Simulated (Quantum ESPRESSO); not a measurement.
## Quantum ESPRESSO run on Nb2AsC (P6_3/mmc, 8 atoms in the cell): self-consistent single point

Level of theory: LDA (PZ), GBRV 1.5 ultrasoft (LDA) pseudopotentials (plane waves; Quantum ESPRESSO).

This input was run:

```fortran
&control
   calculation = 'scf'
   prefix = 'run'
   outdir = './work'
   pseudo_dir = './'
   tprnfor = .true.
   tstress = .true.
/
&system
   ibrav = 4
   celldm(1) = 6.3823294593
   celldm(3) = 3.554098224989
   nat = 8
   ntyp = 3
   ecutwfc = 40
   ecutrho = 320
   occupations = 'smearing'
   smearing = 'gauss'
   degauss = 0.0147
/
&electrons
   conv_thr = 1.0d-10
/
ATOMIC_SPECIES
Nb    92.9064  nb_lda_v1.uspp.F.UPF
As    74.9216  as_lda_v1.uspp.F.UPF
C     12.0110  c_lda_v1.2.uspp.F.UPF
ATOMIC_POSITIONS bohr
Nb    0.0000000000    3.6848396314    9.1942729806
Nb    3.1911647297    1.8424198157   13.4891528221
Nb    3.1911647297    1.8424198157   20.5359858820
Nb    0.0000000000    3.6848396314    2.1474399207
As    3.1911647297    1.8424198157    5.6708564507
As    0.0000000000    3.6848396314   17.0125693520
C     0.0000000000    0.0000000000   11.3417129014
C     0.0000000000    0.0000000000    0.0000000000
K_POINTS automatic
7 7 2  0 0 0
```

Log, with long lists cut:

```
     G-vector sticks info
     --------------------
     sticks:   dense  smooth     PW     G-vecs:    dense   smooth      PW
     Sum         913     439    139                77265    27253    4461

     bravais-lattice index     =            4
     lattice parameter (alat)  =       6.3823  a.u.
     unit-cell volume          =     800.1985 (a.u.)^3
     number of atoms/cell      =            8
     number of atomic types    =            3
     number of electrons       =        70.00
     number of Kohn-Sham states=           42
     kinetic-energy cutoff     =      40.0000  Ry
     charge density cutoff     =     320.0000  Ry
     scf convergence threshold =      1.0E-10
     mixing beta               =       0.7000
     number of iterations used =            8  plain     mixing
     Exchange-correlation= SLA  PZ   NOGX NOGC
                           (   1   1   0   0   0   0   0)

     crystal axes: (cart. coord. in units of alat)
               a(1) = (   1.000000   0.000000   0.000000 )
               a(2) = (  -0.500000   0.866025   0.000000 )
               a(3) = (   0.000000   0.000000   3.554098 )

     reciprocal axes: (cart. coord. in units 2 pi/alat)
               b(1) = (  1.000000  0.577350 -0.000000 )
               b(2) = (  0.000000  1.154701  0.000000 )
               b(3) = (  0.000000 -0.000000  0.281365 )

     ./nb_lda_v1.uspp.F.UPF
     Pseudo is Ultrasoft + core correction, Zval = 13.0
     Using radial grid of  887 points,  6 beta functions with:
     Q(r) pseudized with  6 coefficients,  rinner =    1.000   1.000   1.000
                                                       1.000   1.000

     ./as_lda_v1.uspp.F.UPF
     Pseudo is Ultrasoft + core correction, Zval =  5.0
     Using radial grid of  875 points,  6 beta functions with:
     Q(r) pseudized with  8 coefficients,  rinner =    1.300   1.300   1.300
                                                       1.300   1.300

     ./c_lda_v1.2.uspp.F.UPF
     Pseudo is Ultrasoft + core correction, Zval =  4.0
     Using radial grid of  721 points,  4 beta functions with:
     Q(r) pseudized with  8 coefficients,  rinner =    1.100   1.100   1.100

     atomic species   valence    mass     pseudopotential
     Nb               13.00    92.90640     Nb( 1.00)
     As                5.00    74.92160     As( 1.00)
     C                 4.00    12.01100     C ( 1.00)

     24 Sym. Ops., with inversion, found (12 have fractional translation)

   Cartesian axes

     site n.     atom                  positions (alat units)
         1        Nb     tau(   1) = (   0.0000000   0.5773503   1.4405826  )
         2        Nb     tau(   2) = (   0.5000000   0.2886751   2.1135156  )
         3        Nb     tau(   3) = (   0.5000000   0.2886751   3.2176317  )
         4        Nb     tau(   4) = (   0.0000000   0.5773503   0.3364665  )
         5        As     tau(   5) = (   0.5000000   0.2886751   0.8885246  )
         6        As     tau(   6) = (   0.0000000   0.5773503   2.6655737  )
         7        C      tau(   7) = (   0.0000000   0.0000000   1.7770491  )
         8        C      tau(   8) = (   0.0000000   0.0000000   0.0000000  )

     number of k points=    16  Gaussian smearing, width (Ry)=  0.0147
                       cart. coord. in units 2pi/alat
        k(    1) = (   0.0000000   0.0000000   0.0000000), wk =   0.0204082
        k(    2) = (   0.0000000   0.0000000  -0.1406827), wk =   0.0204082
        k(    3) = (   0.0000000   0.1649572   0.0000000), wk =   0.1224490
   [... 13 lines left out ...]

     Dense  grid:    77265 G-vectors     FFT dimensions: (  40,  40, 144)

     Smooth grid:    27253 G-vectors     FFT dimensions: (  25,  25,  96)

     Initial potential from superposition of free atoms

     starting charge      69.9909, renormalised to      70.0000

     Self-consistent Calculation

     iteration #  1     ecut=    40.00 Ry     beta= 0.70
     Davidson diagonalization with overlap
     ethr =  1.00E-02,  avg # of iterations =  2.0

     total energy              =    -574.02668432 Ry
     estimated scf accuracy    <       2.65338093 Ry

     iteration #  2     ecut=    40.00 Ry     beta= 0.70
     Davidson diagonalization with overlap
     ethr =  3.79E-03,  avg # of iterations =  4.8

     total energy              =    -574.36181241 Ry
     estimated scf accuracy    <       6.24928619 Ry

     iteration #  3     ecut=    40.00 Ry     beta= 0.70
     Davidson diagonalization with overlap
     ethr =  3.79E-03,  avg # of iterations =  3.6

     total energy              =    -575.41059359 Ry
     estimated scf accuracy    <       0.19661601 Ry

   [... 8 blocks of this kind left out ...]

     iteration # 12     ecut=    40.00 Ry     beta= 0.70
     Davidson diagonalization with overlap
     ethr =  1.36E-11,  avg # of iterations =  4.1

     total energy              =    -575.45200672 Ry
     estimated scf accuracy    <          1.3E-09 Ry

     iteration # 13     ecut=    40.00 Ry     beta= 0.70
     Davidson diagonalization with overlap
     ethr =  1.81E-12,  avg # of iterations =  3.2

     End of self-consistent calculation

          k = 0.0000 0.0000 0.0000 (  3429 PWs)   bands (ev):

   -39.9895 -39.9872 -39.8915 -39.8892 -16.4723 -16.4205 -15.9714 -15.9714
   -15.9675 -15.9675 -15.9387 -15.8814 -15.8641 -15.8641 -15.8601 -15.8601
     2.2165   2.7859   3.8372   4.8407   8.5812   9.8293  10.8056  10.8056
    10.9871  10.9871  11.7383  13.6686  14.0227  14.0227  14.3697  14.3697
    14.3714  14.3714  14.5854  15.7187  15.7826  15.7826  16.4332  16.4332
    16.8754  16.8754

          k = 0.0000 0.0000-0.1407 (  3382 PWs)   bands (ev):

   -39.9884 -39.9884 -39.8903 -39.8903 -16.4477 -16.4477 -15.9695 -15.9695
   -15.9695 -15.9695 -15.9087 -15.9087 -15.8620 -15.8620 -15.8620 -15.8620
     2.4381   2.4381   4.3807   4.3807   9.1340   9.1340  10.8908  10.8908
    10.8908  10.8908  12.6297  12.6297  14.2279  14.2279  14.2279  14.2279
    14.7824  14.7824  14.7824  14.7824  15.2733  15.2733  17.0219  17.0219
    17.0219  17.0219

   [... 14 blocks of this kind left out ...]

     the Fermi energy is    15.5016 ev

!    total energy              =    -575.45200672 Ry
     estimated scf accuracy    <          3.0E-11 Ry
     smearing contrib. (-TS)   =      -0.00330764 Ry
     internal energy E=F+TS    =    -575.44869908 Ry

     The total energy is F=E-TS. E is the sum of the following terms:
     one-electron contribution =    -111.97519687 Ry
     hartree contribution      =      91.55333216 Ry
     xc contribution           =    -142.82564681 Ry
     ewald contribution        =    -412.20118756 Ry

     convergence has been achieved in  13 iterations

     Forces acting on atoms (cartesian axes, Ry/au):

     atom    1 type  1   force =     0.00000000    0.00000000    0.02179213
     atom    2 type  1   force =    -0.00000000   -0.00000000   -0.02179213
     atom    3 type  1   force =     0.00000000    0.00000000    0.02179213
     atom    4 type  1   force =    -0.00000000    0.00000000   -0.02179213
     atom    5 type  2   force =    -0.00000000   -0.00000000   -0.00000000
     atom    6 type  2   force =     0.00000000   -0.00000000    0.00000000
     atom    7 type  3   force =     0.00000000    0.00000000    0.00000000
     atom    8 type  3   force =     0.00000000    0.00000000    0.00000000

     Total force =     0.043584     Total SCF correction =     0.000008

          total   stress  (Ry/bohr**3)                   (kbar)     P=     -147.64
  -0.00103014   0.00000000   0.00000000         -151.54        0.00        0.00
   0.00000000  -0.00103014  -0.00000000            0.00     -151.54       -0.00
   0.00000000  -0.00000000  -0.00095070            0.00       -0.00     -139.85

   JOB DONE.
```

The run converged in 13 iterations.

The starting cell comes from a database of computed structures (which also holds hypothetical and non-ambient phases and stackings), without a prior relaxation at this level. Its lattice was rescaled by a random factor within 2.5 % of one. Spin polarisation is off. With a pressure of about -15 GPa the cell is away from its equilibrium volume at this level.

Cost on one core of a shared machine: roughly 2 min.
